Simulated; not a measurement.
**Amorphous Si₂₄O₄₇F₂**

Preparation: random packing, a CHGNet melt and quench, and a DFT relaxation. O and F atoms were pushed apart under 1.9 Å during the dynamics, to hinder bonds among them. The hot cell started wider than the set density and was brought back towards it in steps. It is the lowest in DFT energy of 2 quenches. It is a model cell: composition and starting density were chosen by hand, and all elements were melted together. No dispersion term was used.

Methods: PBE, scalar-relativistic without spin-orbit coupling; r2SCAN, scalar-relativistic without spin-orbit coupling. Geometry, pressure, stress and energy are those of the PBE run. Its sampling: a 2×2×2 Γ-centred mesh; Fermi-Dirac width 0.02 eV; no spin polarisation. Other functionals are single points at the zone centre (r2SCAN at 500 eV), free to take moments where seeds were set.

The number of atoms in the cell is 73 and the density (held, not predicted) is 2.04 g/cm³. The volume per atom is 16.33 Å³. The pressure on a 2×2×2 Γ-centred mesh comes out as -4.00 GPa. The largest force and stress component on that mesh (the relaxation ran on the zone centre alone) is 0.03 eV/Å and 7.0 GPa and the energy relative to alpha cristobalite + SiF4 (I-43m) (lowest mix at this level among the phases computed, not always the ambient ones) is 0.108 eV/atom. The gap on a 2×2×2 Γ-centred mesh (PBE) is 4.78 eV, the gap at the zone centre (PBE) comes out as 4.80 eV and the gap at the zone centre (r2SCAN) is 5.54 eV.

Neighbours within Si-Si 2.60 Å, Si-O 1.92 Å, Si-F 2.02 Å, O-O 1.58 Å, O-F 1.48 Å, F-F 1.37 Å count as bonded. Two cations that share two anions don't count as bonded, nor two that share one unless they lie closer than Si-Si 2.38 Å.

| Property | Result |
|---|---|
| Mean coordination of Si by anions | 4.00 (24 with 4) |
| Mean coordination of O | 2.00 (47 with 2) |
| Mean coordination of F | 1.00 (2 with 1) |
| Mean Si-O bond | 1.648 Å (spread 0.023 Å, 94 counted) |
| Mean Si-F bond | 1.592 Å (spread 0.005 Å, 2 counted) |

Its density started from a set value of 2.04 g/cm³. The simulated quench (nominally 150 K/ps over its main leg) is rapid and tends to freeze in more defects than a deposited or slowly cooled glass has. A cell of this size samples the disorder only roughly. The volume was held where the preparation left it, at a PBE pressure of -4.0 GPa (tension). Stress components on the final sampling reach 7.0 GPa.
